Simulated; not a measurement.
B on the Al site (B_Al) in fcc Al (start: the Al site; 108-site cell, 4×4×4 shifted sampling), host crystal and elements as references (Δμ(Al) = 0.00 eV, Δμ(B) = 0.00 eV; B taken from its element, since no compound that bounds it was computed at this level; only phases computed here count, gases as isolated molecules at 0 K). Method: PBE, PAW (plane waves to 420 eV). In charge state 0 (not spin-polarised) the formation energy is 2.41 eV. The crystal has 6.06 × 10^22 Al sites per cm³. Reference phases: fcc Al, alpha boron. The relaxation kept the symmetry of the site.

Question: Estimate the equilibrium concentration at 900 K in the dilute limit, leaving out vibrational entropy and degeneracy.

Answer: kT = 0.0776 eV; c = N exp(−E_f / kT) = 6.06 × 10^22 × exp(−31.1) ≈ 2 × 10^9 cm^-3. An error of 0.2 eV in E_f moves this by a factor of 13.
